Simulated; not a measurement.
Consider a periodic stack without vacuum, bcc Ta (1 1 1) on zinc-blende InSb (1 1 1) (film strained to the substrate, started from cuts of the bulks and a machine-learned relaxation; slabs In4Sb4 and Ta10, which can lie off the formulas): substrate slab In4Sb4, film Ta10, surface cells [[0, -1], [1, -1]] and [[0, -1], [1, -1]], film strained by 0.0 and 0.0 %, outermost planes In/Sb and Ta/Ta as cut, which need not be the usual terminations and can put a slab off its formula. Its start:

```xyz
18
Lattice="4.6934 0.0000 0.0949 2.3467 4.0646 0.0552 -1.5790 0.3749 24.1081" Properties=species:S:1:pos:R:3 pbc="T T T"
In     1.6821     1.1705     0.2977
In     4.2673     3.2177     4.5247
In     4.2857     0.6805     8.3401
In     1.4471     0.8850    11.9496
Sb     3.9928     2.4736     1.4758
Sb     4.2403     0.4839     5.4536
Sb     1.9178     2.0312     9.2976
Sb     3.6104     2.3410    13.4282
Ta     0.2551     1.5464    15.8348
Ta     4.9507     4.2568    15.0287
Ta     4.9340     4.2710    17.7641
Ta     2.5913     2.9037    16.6213
Ta     2.5705     2.9315    19.5942
Ta     0.2354     1.5724    18.6279
Ta     0.1804     1.5710    21.4918
Ta     4.8987     4.2854    20.6291
Ta     4.8267     4.2626    23.3779
Ta     2.5017     2.9186    22.5057
```

The start was prepared with a machine-learned potential, and the result is one local minimum, with the in-plane cell held and forces under 0.04 eV/Å; the film can end far from its bulk form.

Method: PBE (plane waves to 420 eV, PAW). No spin–orbit coupling; the runs are not spin-polarised. Its k-point mesh 8×8×1, Fermi–Dirac width 0.05 eV.

**Question.** Predict the relaxed interface.

**Answer.** 
```
Property                                                                                   Result
--------------------------------------------------------------------------------  ---------------
interface area                                                                            19.1 Å²
period                                                                                    23.56 Å
heights between the nearest atoms of the two slabs at the two interfaces          1.09 and 1.12 Å
Sb–Ta contacts across the interfaces within 1.22 times the sum of covalent radii  11, mean 3.19 Å
In–Ta contacts across the interfaces within 1.22 times the sum of covalent radii   7, mean 3.10 Å
```
